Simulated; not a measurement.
Consider this model of amorphous Ni22Pt2Si24.

```yaml
crystal:
  lattice:
    - [8.51043, 0.00000, 0.00000]
    - [0.00000, 8.51043, 0.00000]
    - [0.00000, 0.00000, 8.51043]
  atoms:
    - { symbol: Ni, position: [0.35738, 0.11251, 0.35542] }
    - { symbol: Ni, position: [0.14449, 0.57246, 0.75774] }
    - { symbol: Ni, position: [0.53207, 0.22732, 0.80036] }
    - { symbol: Ni, position: [0.81404, 0.63835, 0.41527] }
    - { symbol: Ni, position: [0.82243, 0.25551, 0.87778] }
    - { symbol: Ni, position: [0.24696, 0.83598, 0.99350] }
    - { symbol: Ni, position: [0.45373, 0.51347, 0.73937] }
    - { symbol: Ni, position: [0.03885, 0.29505, 0.65998] }
    - { symbol: Ni, position: [0.49236, 0.81840, 0.39308] }
    - { symbol: Ni, position: [0.82746, 0.51202, 0.08883] }
    - { symbol: Ni, position: [0.19168, 0.83422, 0.29512] }
    - { symbol: Ni, position: [0.74897, 0.89789, 0.53220] }
    - { symbol: Ni, position: [0.04648, 0.78797, 0.56428] }
    - { symbol: Ni, position: [0.98462, 0.91523, 0.08949] }
    - { symbol: Ni, position: [0.95291, 0.21229, 0.16022] }
    - { symbol: Ni, position: [0.31137, 0.50427, 0.00912] }
    - { symbol: Ni, position: [0.10168, 0.11113, 0.88999] }
    - { symbol: Ni, position: [0.84110, 0.16780, 0.43391] }
    - { symbol: Ni, position: [0.48043, 0.13337, 0.08706] }
    - { symbol: Ni, position: [0.22062, 0.51915, 0.30931] }
    - { symbol: Ni, position: [0.75957, 0.41644, 0.61458] }
    - { symbol: Ni, position: [0.48581, 0.00171, 0.61345] }
    - { symbol: Pt, position: [0.74312, 0.77776, 0.94033] }
    - { symbol: Pt, position: [0.51657, 0.50410, 0.43025] }
    - { symbol: Si, position: [0.96144, 0.04214, 0.65217] }
    - { symbol: Si, position: [0.76780, 0.39279, 0.31919] }
    - { symbol: Si, position: [0.46757, 0.71788, 0.90093] }
    - { symbol: Si, position: [0.30196, 0.66388, 0.54503] }
    - { symbol: Si, position: [0.87984, 0.53181, 0.81876] }
    - { symbol: Si, position: [0.41218, 0.34938, 0.22241] }
    - { symbol: Si, position: [0.36211, 0.02634, 0.84936] }
    - { symbol: Si, position: [0.39265, 0.68999, 0.18873] }
    - { symbol: Si, position: [0.70285, 0.01387, 0.77282] }
    - { symbol: Si, position: [0.56713, 0.24630, 0.53151] }
    - { symbol: Si, position: [0.74602, 0.05643, 0.05688] }
    - { symbol: Si, position: [0.59346, 0.39507, 0.99518] }
    - { symbol: Si, position: [0.24219, 0.96037, 0.53711] }
    - { symbol: Si, position: [0.66515, 0.67432, 0.65454] }
    - { symbol: Si, position: [0.93668, 0.92122, 0.34778] }
    - { symbol: Si, position: [0.11696, 0.25836, 0.38496] }
    - { symbol: Si, position: [0.02375, 0.81177, 0.83569] }
    - { symbol: Si, position: [0.69364, 0.75986, 0.21537] }
    - { symbol: Si, position: [0.03136, 0.51167, 0.50603] }
    - { symbol: Si, position: [0.61878, 0.04681, 0.31989] }
    - { symbol: Si, position: [0.06335, 0.38110, 0.98779] }
    - { symbol: Si, position: [0.19982, 0.07418, 0.14625] }
    - { symbol: Si, position: [0.27111, 0.31548, 0.78929] }
    - { symbol: Si, position: [0.06079, 0.65067, 0.13589] }
```

All values below come from PBE, scalar-relativistic without spin-orbit coupling (plane waves to 420 eV, PAW). Neutral PBE cell, which sets geometry, pressure and energy: sampling: a 2×2×2 Γ-centred mesh; Fermi-Dirac width 0.1 eV; no spin polarisation.

Preparation: random packing, a CHGNet melt and quench, and a DFT relaxation. The hot cell started wider than the set density and was brought back towards it in steps. It is the lowest in DFT energy of 2 quenches. It is a model cell: composition and starting density were chosen by hand, and all elements were melted together. No dispersion term was used. Its density started from a set value of 6.25 and ended at 6.35 g/cm³. The simulated quench (nominally 260 K/ps over its main leg) is rapid and tends to freeze in more defects than a deposited or slowly cooled glass has. One small periodic cell is one sample of the glass; other quenches scatter about these values. The volume was free in the relaxation, at fixed shape.

Question: Give the pressure and the spacing of the highest filled and lowest empty levels.

Answer: 
| Quantity | Value |
|---|---|
| Pressure on a 2×2×2 Γ-centred mesh | 0.22 GPa |
| Largest force and stress component on that mesh (the relaxation ran on one k-point at (1/4, 1/4, 1/4)) | 0.30 eV/Å and 1.2 GPa |
| Gap on a 2×2×2 Γ-centred mesh (PBE) | none: the bands overlap by 0.10 eV (a metal) |

Cut-offs for bonds: Ni-Ni 3.04 Å, Ni-Pt 2.86 Å, Ni-Si 2.82 Å, Pt-Pt 3.26 Å, Pt-Si 2.96 Å, Si-Si 2.74 Å.
